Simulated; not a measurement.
Consider MoS₂ in the 2H-MoS2 type structure (space group P6_3/mmc, No. 194; layered, stacked along the Cartesian z axis).

```xyz
6
Lattice="3.1090 0.0000 0.0000 -1.5545 2.6925 0.0000 0.0000 0.0000 11.7088" Properties=species:S:1:pos:R:3 pbc="T T T"
Mo     0.0000     1.7950     2.9272
Mo     1.5545     0.8975     8.7816
S      0.0000     1.7950     7.2184
S      1.5545     0.8975     1.3639
S      1.5545     0.8975     4.4905
S      0.0000     1.7950    10.3449
```

All numbers come from an electronic-structure code, PBEsol-D3(BJ), PAW, cutoff 420 eV, no SOC.

One change was made to it. Results:

The volume per atom increases by 0.150 Å³, from 16.34 Å³ to 16.48 Å³; the band gap grows by 0.13 eV, from 0.52 eV to 0.65 eV; the c/a ratio goes up by 0.0135 (3.766 → 3.780).

Task: Which of these changes matches the shifts?
(A) S → Te
(B) Mo → W
(C) S → Si

Result: B, Mo → W. For comparison, the band gap in the other runs: S → Te gives 0.33 eV; S → Si gives zero.

Spin-orbit coupling, missing from the scalar runs, can matter with Te and W. Whether these cells are dynamically stable was not tested. As relaxed here, MoSi2 is a hypothetical phase, not in the database extracts checked. All final runs are without spin polarisation. MoSi2 has a high density of states at the Fermi level and may be magnetic at this level. The D3 term's C6 switches between coordination references near this geometry, which can add small steps to energies.
